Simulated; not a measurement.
# Response to strain in Ni

Start from Ni in the fcc (Cu type) structure (space group Fm-3m, No. 225; a = 3.521 Å; ferromagnetic; relaxed with 0.1 eV smearing). Axes: x, y, z lie along the cube axes.

Strains are applied to the cell and any free atomic positions relax; under biaxial strain the out-of-plane vector relaxes too.

All numbers come from PBE (plane waves to 420 eV, PAW, scalar-relativistic without spin-orbit coupling).

Candidates:
(a) biaxial strain +0.93 %, plane normal [111], relaxed out of plane
(b) tensor shear ε_xz = −0.16 %
(c) biaxial strain +2.50 %, plane normal [001], relaxed out of plane

Notes on the quantities. energy relative to the base: free energy F.

Question: Order them by energy relative to the base, lowest first.

Answer: (b) tensor shear ε_xz = −0.16 % (0.0 meV/atom), (a) biaxial strain +0.93 %, plane normal [111], relaxed out of plane (+2.4 meV/atom), (c) biaxial strain +2.50 %, plane normal [001], relaxed out of plane (+9.4 meV/atom)

Other magnetic orders, which the real material may have, were not ruled out. Whether these cells are dynamically stable was not tested.

The program is a code for electronic structure.
